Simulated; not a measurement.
A periodic cell of BaZrO3 (cubic perovskite) whose third vector is tilted, so that it holds one planar fault; atoms relaxed along the normal.

```yaml
crystal:
  lattice:
    - [4.22725, 0.00000, 0.00000]
    - [0.00000, 5.97823, 0.00000]
    - [1.40908, 0.00000, 17.93469]
  atoms:
    - { symbol: Ba, position: [0.68604, 0.00000, 0.94187] }
    - { symbol: Zr, position: [0.45791, 0.00000, 0.12628] }
    - { symbol: O, position: [0.95324, 0.00000, 0.14029] }
    - { symbol: O, position: [0.48336, 0.25000, 0.04992] }
    - { symbol: O, position: [0.48336, 0.75000, 0.04992] }
    - { symbol: Ba, position: [0.95469, 0.50000, 0.13592] }
    - { symbol: Zr, position: [0.18462, 0.50000, 0.94614] }
    - { symbol: O, position: [0.68999, 0.50000, 0.93003] }
    - { symbol: O, position: [0.42774, 0.75000, 0.21679] }
    - { symbol: O, position: [0.42774, 0.25000, 0.21679] }
    - { symbol: Ba, position: [0.90342, 0.00000, 0.28974] }
    - { symbol: Zr, position: [0.34761, 0.00000, 0.45717] }
    - { symbol: O, position: [0.84499, 0.00000, 0.46504] }
    - { symbol: O, position: [0.37311, 0.25000, 0.38066] }
    - { symbol: O, position: [0.37311, 0.75000, 0.38066] }
    - { symbol: Ba, position: [0.84817, 0.50000, 0.45548] }
    - { symbol: Zr, position: [0.40206, 0.50000, 0.29383] }
    - { symbol: O, position: [0.90050, 0.50000, 0.29850] }
    - { symbol: O, position: [0.31854, 0.75000, 0.54438] }
    - { symbol: O, position: [0.31854, 0.25000, 0.54438] }
    - { symbol: Ba, position: [0.79380, 0.00000, 0.61859] }
    - { symbol: Zr, position: [0.23881, 0.00000, 0.78356] }
    - { symbol: O, position: [0.73747, 0.00000, 0.78760] }
    - { symbol: O, position: [0.26382, 0.25000, 0.70854] }
    - { symbol: O, position: [0.26382, 0.75000, 0.70854] }
    - { symbol: Ba, position: [0.73888, 0.50000, 0.78335] }
    - { symbol: Zr, position: [0.29310, 0.50000, 0.62071] }
    - { symbol: O, position: [0.79130, 0.50000, 0.62609] }
    - { symbol: O, position: [0.20846, 0.75000, 0.87461] }
    - { symbol: O, position: [0.20846, 0.25000, 0.87461] }
```

k-points: Γ-centred 6×5×2 mesh; occupations: Fermi-Dirac, 0.050 eV; spin polarisation not allowed. Scalar-relativistic, no spin-orbit coupling.

Question: By how much is the crystal slipped, and what fault energy does the program with PBE give against the unslipped cell?

Answer: On the {110} plane the upper crystal moved by 4/12 of <001>, a shift of (1.41, 0.00) Å; the fault energy is 2350 mJ/m² at the held height of the stack.
